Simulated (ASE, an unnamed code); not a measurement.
One thermal frame of composition Li2ClF, cell Li24Cl12F12, brought to this temperature after a much hotter stage, at a temperature that wasn't checked against the liquidus, so perhaps supercooled [in the CHGNet run: it was liquid; mean temperature 737 K (target 700 K); density 1.47 g/cm³, volume -3 % from the start cell's], 700 K, computed in the unnamed code (plane waves, PAW) at several levels on the same positions and k-sampling (Γ only); no spin polarisation or spin-orbit coupling.

Warnings of the HSE06 run: stress exchange threshold loose, stress scf threshold loose. 

The frame comes from MD with CHGNet (ASE). The base level is PBE (cutoff 420 eV), whose static pressure on this k-sampling is -0.8 GPa. On the run's last frame a denser k-mesh moved the forces by 0.003 eV/Å rms, the static pressure by -0.02 GPa and the free energy by -1 meV/atom, which is about how far such values are converged. CHGNet's forces on these frames are only 0.81 times the DFT ones, so the atoms are displaced more than DFT's own dynamics would at this temperature. That check is the base level's; hybrids converge more slowly with the size of the cell. Differences between levels on one k-sampling err less than the absolute values. Cutoffs of the other levels: 500 eV for r2SCAN, the files' default (420 eV for most) otherwise. Volume per atom 19.35 Å³.

| level | static pressure less the base's (GPa) | rms force change from the base (eV/Å) | gap at the supercell's Γ (eV) | cost |
|---|---|---|---|---|
| PBE | 0 | 0 | 4.33 | (base) |
| r2SCAN | (withheld) | (withheld) | 4.90 | roughly 80 core-seconds |
| HSE06 | (withheld) | (withheld) | (withheld) | very roughly 3 core-minutes |

**Question.** Complete the blanks.

**Answer.** 
- r2SCAN, static pressure less the base's (GPa): -0.8
- r2SCAN, rms force change from the base (eV/Å): 0.03
- HSE06, static pressure less the base's (GPa): -0.6
- HSE06, rms force change from the base (eV/Å): 0.05
- HSE06, gap at the supercell's Γ (eV): 5.67

The unnamed code is a first-principles code.
